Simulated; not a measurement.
# NbN under load (space group P-6m2): band-structure transport figures

Here is the system:

```
CELL_PARAMETERS angstrom
      2.93120     0.00000     0.00000
     -1.46560     2.53850     0.00000
      0.00000     0.00000     2.85809
ATOMIC_POSITIONS crystal
  Nb 0.66667 0.33333 0.50000
  N  0.33333 0.66667 0.00000
```

Method: PBEsol, rigid bands (plane waves, PAW, scalar-relativistic). Condition of this run: biaxial stress xx = yy = 1 GPa (compression positive) (the target of the relaxation). How the cell was made: cell and atoms relaxed with PBEsol, then loaded as said.

The density of states at the Fermi level is 0.228 states/(eV·cell), both spins. The bare Sommerfeld coefficient comes out as 0.27 mJ/(mol of atoms·K²) and the drude plasma energy is 1.80 (x), 1.80 (y), 1.45 (z) eV. The root-mean-square Fermi velocity comes out as 3.2e5 m/s and the resistivity times τ comes out as 151 (x), 151 (y), 230 (z) ×10⁻²² Ω·m·s.

A metal at this level (no band gap); rigid bands, thermally averaged at 300 K, both spins. Spin-orbit coupling is left out. τ is one relaxation time for all states.
